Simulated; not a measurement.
Starting geometry of a relaxation of a model of amorphous Sr$_{18}$Ti$_{18}$O$_{54}$, as a machine-learned potential (CHGNet) and a short ab initio anneal left it, thermal displacements included (the thermostat lags, so the frame can be far hotter than the set 300 K). It is a model cell: composition and starting density were chosen by hand, and all elements were melted together.

```
SrTiO3
1.0
   10.78154     0.00000     0.00000
    0.00000    10.78154     0.00000
    0.00000     0.00000    10.78154
Sr Ti O
18 18 54
Direct
  0.51383   0.98437   0.23526
  0.42847   0.42773   0.26036
  0.59453   0.63682   0.46620
  0.25855   0.40322   0.84302
  0.29104   0.81452   0.93786
  0.07463   0.96013   0.67855
  0.76490   0.12127   0.80760
  0.30901   0.72725   0.30286
  0.14859   0.33396   0.19108
  0.81918   0.20843   0.18332
  0.80226   0.51167   0.08819
  0.55197   0.99772   0.54697
  0.77999   0.75996   0.69754
  0.35652   0.76708   0.61587
  0.58192   0.33207   0.98686
  0.01711   0.22201   0.57434
  0.87411   0.87860   0.02734
  0.12223   0.97383   0.30331
  0.05730   0.59321   0.80011
  0.06938   0.09167   0.94358
  0.59987   0.94339   0.92935
  0.79832   0.76472   0.31146
  0.88092   0.49417   0.38304
  0.93289   0.34987   0.85905
  0.74562   0.43874   0.64155
  0.48348   0.29130   0.64702
  0.31779   0.15443   0.03709
  0.10048   0.66803   0.09929
  0.30542   0.17424   0.44974
  0.38172   0.06755   0.78408
  0.64320   0.27048   0.41705
  0.24470   0.47050   0.52998
  0.82112   0.01128   0.42459
  0.54256   0.62591   0.82330
  0.05246   0.67950   0.53278
  0.54985   0.69809   0.11901
  0.74484   0.58422   0.32019
  0.41939   0.79834   0.13385
  0.29376   0.93267   0.75076
  0.00777   0.73827   0.69621
  0.60564   0.44970   0.55285
  0.12650   0.66621   0.93007
  0.17398   0.80663   0.15337
  0.74846   0.92517   0.85416
  0.98477   0.15278   0.79829
  0.68620   0.79813   0.17622
  0.94502   0.11100   0.36164
  0.54590   0.78482   0.91471
  0.06153   0.30861   0.97623
  0.64925   0.48948   0.77691
  0.46243   0.27264   0.44420
  0.17061   0.11189   0.09890
  0.24889   0.16647   0.87750
  0.64953   0.03796   0.05644
  0.13440   0.80631   0.47504
  0.81577   0.33449   0.43414
  0.68159   0.11185   0.36535
  0.34955   0.55604   0.44615
  0.85723   0.31329   0.70353
  0.38033   0.13129   0.62777
  0.82071   0.56865   0.57607
  0.92712   0.10388   0.03034
  0.51303   0.60750   0.24564
  0.05451   0.50843   0.46874
  0.46265   0.24271   0.81112
  0.63782   0.22923   0.61900
  0.62866   0.34362   0.26511
  0.53367   0.00574   0.77508
  0.94196   0.68354   0.38002
  0.56918   0.55658   0.00486
  0.94728   0.69588   0.14746
  0.22446   0.31844   0.43586
  0.31870   0.09178   0.29818
  0.20488   0.54154   0.12554
  0.42230   0.87753   0.42460
  0.71663   0.83827   0.45086
  0.43443   0.04503   0.99088
  0.93680   0.42930   0.25814
  0.16778   0.09759   0.54076
  0.83269   0.01751   0.59060
  0.90566   0.55435   0.86818
  0.06590   0.91922   0.90383
  0.37732   0.60585   0.80605
  0.88907   0.91066   0.27270
  0.81631   0.32212   0.98045
  0.06055   0.43034   0.75579
  0.18637   0.60429   0.63714
  0.34592   0.31249   0.06945
  0.34129   0.38797   0.64651
  0.56742   0.70447   0.66510
```

Computed with PBE, scalar-relativistic without spin-orbit coupling (plane waves to 420 eV, PAW). Sampling: the zone centre alone; Fermi-Dirac width 0.02 eV; no spin polarisation. The cell may change its volume, not its shape.

Bonds are counted up to Sr-Sr 4.18 Å, Sr-Ti 3.65 Å, Sr-O 3.06 Å, Ti-Ti 3.12 Å, Ti-O 2.58 Å, O-O 1.58 Å. Two cations that share two anions don't count as bonded, nor two that share one unless they lie closer than Sr-Sr 4.07 Å, Sr-Ti 3.55 Å, Ti-Ti 3.04 Å.

What does the relaxation do?

The energy falls by 145 meV/atom in 29 steps, and the largest force component goes from 4.96 to 0.024 eV/Å. The run converged. The volume changes by +7.9 %, to 1352.2 Å³ (the energy change holds a step of up to some meV/atom where a fresh plane-wave basis is taken at the new cell). Stress components of up to 1.8 GPa stay. Mean coordination at one set of cut-offs (metal atoms count anions alone where O, N, F or Cl are present): Sr 6.83 to 6.11, Ti 5.28 to 5.22, O 4.04 to 3.78.

How do the atoms move (Å, apart from the cell's own change and a common shift)?


```json
[
 {"atom": "O75", "dx": "0.29", "dy": "-0.77", "dz": "0.39"},
 {"atom": "O74", "dx": "-0.28", "dy": "0.30", "dz": "0.76"},
 {"atom": "O89", "dx": "-0.27", "dy": "-0.48", "dz": "-0.57"},
 {"atom": "O62", "dx": "0.32", "dy": "-0.34", "dz": "0.56"},
 {"atom": "O72", "dx": "0.09", "dy": "-0.05", "dz": "-0.69"},
 {"atom": "Sr15", "dx": "0.00", "dy": "0.43", "dz": "-0.51"},
 {"atom": "Sr18", "dx": "-0.19", "dy": "0.42", "dz": "-0.44"},
 {"atom": "O82", "dx": "0.30", "dy": "0.56", "dz": "-0.05"},
 {"atom": "Sr7", "dx": "0.02", "dy": "-0.01", "dz": "-0.63"},
 {"atom": "Sr16", "dx": "-0.35", "dy": "0.42", "dz": "-0.19"},
 {"atom": "O55", "dx": "0.19", "dy": "-0.24", "dz": "0.47"},
 {"atom": "O66", "dx": "-0.03", "dy": "-0.43", "dz": "-0.33"},
 {"atom": "O41", "dx": "-0.31", "dy": "-0.43", "dz": "-0.12"},
 {"atom": "O73", "dx": "-0.02", "dy": "-0.33", "dz": "0.43"},
 {"atom": "Sr4", "dx": "0.23", "dy": "0.14", "dz": "-0.47"},
 {"atom": "O65", "dx": "0.16", "dy": "0.33", "dz": "-0.39"},
 {"atom": "Ti19", "dx": "-0.40", "dy": "-0.02", "dz": "0.35"},
 {"atom": "Sr5", "dx": "0.00", "dy": "0.40", "dz": "0.35"},
 {"atom": "O81", "dx": "-0.16", "dy": "-0.09", "dz": "0.45"},
 {"atom": "Sr9", "dx": "-0.36", "dy": "0.32", "dz": "0.02"},
 {"atom": "Sr13", "dx": "0.12", "dy": "0.20", "dz": "-0.42"},
 {"atom": "O90", "dx": "0.09", "dy": "0.35", "dz": "0.32"},
 {"atom": "Ti32", "dx": "-0.09", "dy": "-0.24", "dz": "-0.41"},
 {"atom": "O56", "dx": "-0.21", "dy": "0.23", "dz": "0.37"},
 {"atom": "O88", "dx": "0.42", "dy": "0.10", "dz": "-0.20"},
 {"atom": "O69", "dx": "0.06", "dy": "-0.11", "dz": "0.46"},
 {"atom": "O51", "dx": "0.14", "dy": "-0.37", "dz": "-0.26"},
 {"atom": "Ti27", "dx": "0.02", "dy": "0.27", "dz": "-0.39"},
 {"atom": "O87", "dx": "0.12", "dy": "-0.42", "dz": "-0.17"},
 {"atom": "O70", "dx": "0.31", "dy": "0.33", "dz": "-0.04"},
 {"atom": "O80", "dx": "0.40", "dy": "-0.15", "dz": "-0.12"},
 {"atom": "O45", "dx": "-0.19", "dy": "0.27", "dz": "0.28"},
 {"atom": "O59", "dx": "-0.29", "dy": "0.26", "dz": "0.18"},
 {"atom": "Ti26", "dx": "0.07", "dy": "-0.18", "dz": "-0.38"},
 {"atom": "O40", "dx": "-0.13", "dy": "-0.40", "dz": "0.04"},
 {"atom": "Sr14", "dx": "-0.11", "dy": "-0.35", "dz": "0.21"},
 {"atom": "O64", "dx": "-0.06", "dy": "-0.41", "dz": "0.05"},
 {"atom": "O38", "dx": "0.16", "dy": "0.33", "dz": "0.17"},
 {"atom": "O86", "dx": "0.00", "dy": "0.09", "dz": "0.38"},
 {"atom": "O53", "dx": "0.11", "dy": "0.17", "dz": "-0.33"},
 {"atom": "Ti35", "dx": "0.15", "dy": "-0.29", "dz": "0.19"},
 {"atom": "Sr1", "dx": "-0.01", "dy": "0.32", "dz": "-0.19"},
 {"atom": "Sr12", "dx": "0.05", "dy": "-0.36", "dz": "-0.05"},
 {"atom": "Ti22", "dx": "0.30", "dy": "-0.15", "dz": "0.14"},
 {"atom": "Sr11", "dx": "-0.13", "dy": "0.24", "dz": "0.23"},
 {"atom": "O52", "dx": "0.23", "dy": "0.26", "dz": "-0.07"},
 {"atom": "O49", "dx": "-0.25", "dy": "0.00", "dz": "0.25"},
 {"atom": "Ti20", "dx": "-0.13", "dy": "0.26", "dz": "0.19"},
 {"atom": "O61", "dx": "-0.35", "dy": "0.01", "dz": "0.03"},
 {"atom": "Sr17", "dx": "-0.18", "dy": "0.07", "dz": "0.28"},
 {"atom": "O46", "dx": "0.14", "dy": "-0.30", "dz": "0.04"},
 {"atom": "O48", "dx": "-0.14", "dy": "0.13", "dz": "0.26"},
 {"atom": "O60", "dx": "0.15", "dy": "-0.17", "dz": "-0.24"},
 {"atom": "O68", "dx": "0.22", "dy": "0.22", "dz": "-0.01"},
 {"atom": "O79", "dx": "-0.15", "dy": "0.22", "dz": "-0.16"},
 {"atom": "O67", "dx": "0.11", "dy": "-0.28", "dz": "-0.05"},
 {"atom": "O84", "dx": "0.15", "dy": "-0.05", "dz": "0.25"},
 {"atom": "O78", "dx": "-0.23", "dy": "-0.18", "dz": "-0.02"},
 {"atom": "O85", "dx": "-0.29", "dy": "0.02", "dz": "-0.02"},
 {"atom": "O47", "dx": "-0.10", "dy": "0.26", "dz": "0.05"},
 {"atom": "O58", "dx": "-0.03", "dy": "-0.17", "dz": "-0.22"},
 {"atom": "Sr2", "dx": "0.01", "dy": "-0.27", "dz": "0.00"},
 {"atom": "Ti24", "dx": "-0.06", "dy": "-0.07", "dz": "0.26"},
 {"atom": "O77", "dx": "-0.16", "dy": "0.06", "dz": "-0.20"},
 {"atom": "O76", "dx": "0.20", "dy": "-0.15", "dz": "-0.10"},
 {"atom": "O57", "dx": "0.08", "dy": "-0.24", "dz": "0.03"},
 {"atom": "Ti34", "dx": "0.08", "dy": "0.22", "dz": "0.09"},
 {"atom": "Ti25", "dx": "-0.25", "dy": "0.01", "dz": "0.00"},
 {"atom": "O83", "dx": "0.20", "dy": "0.00", "dz": "0.15"},
 {"atom": "Sr3", "dx": "-0.17", "dy": "-0.04", "dz": "-0.17"},
 {"atom": "Ti28", "dx": "-0.08", "dy": "0.13", "dz": "0.18"},
 {"atom": "Sr6", "dx": "0.23", "dy": "0.00", "dz": "-0.07"},
 {"atom": "O54", "dx": "0.15", "dy": "-0.16", "dz": "-0.07"},
 {"atom": "Ti33", "dx": "0.19", "dy": "0.04", "dz": "-0.12"},
 {"atom": "O44", "dx": "0.08", "dy": "-0.22", "dz": "-0.03"},
 {"atom": "O50", "dx": "-0.16", "dy": "0.15", "dz": "-0.06"},
 {"atom": "O43", "dx": "-0.14", "dy": "0.17", "dz": "0.03"},
 {"atom": "O39", "dx": "0.20", "dy": "0.02", "dz": "0.02"},
 {"atom": "O37", "dx": "0.17", "dy": "0.03", "dz": "0.06"},
 {"atom": "Ti21", "dx": "0.10", "dy": "0.01", "dz": "-0.15"},
 {"atom": "O71", "dx": "-0.16", "dy": "-0.01", "dz": "0.09"},
 {"atom": "O42", "dx": "-0.03", "dy": "-0.03", "dz": "0.17"},
 {"atom": "O63", "dx": "-0.12", "dy": "0.01", "dz": "-0.12"},
 {"atom": "Ti30", "dx": "0.07", "dy": "0.09", "dz": "-0.13"},
 {"atom": "Ti36", "dx": "0.04", "dy": "0.16", "dz": "0.02"},
 {"atom": "Ti29", "dx": "-0.14", "dy": "-0.06", "dz": "0.06"},
 {"atom": "Ti23", "dx": "0.00", "dy": "-0.04", "dz": "0.15"},
 {"atom": "Sr10", "dx": "-0.05", "dy": "0.02", "dz": "-0.14"},
 {"atom": "Sr8", "dx": "0.04", "dy": "0.08", "dz": "0.07"},
 {"atom": "Ti31", "dx": "0.01", "dy": "-0.10", "dz": "-0.03"}
]
```
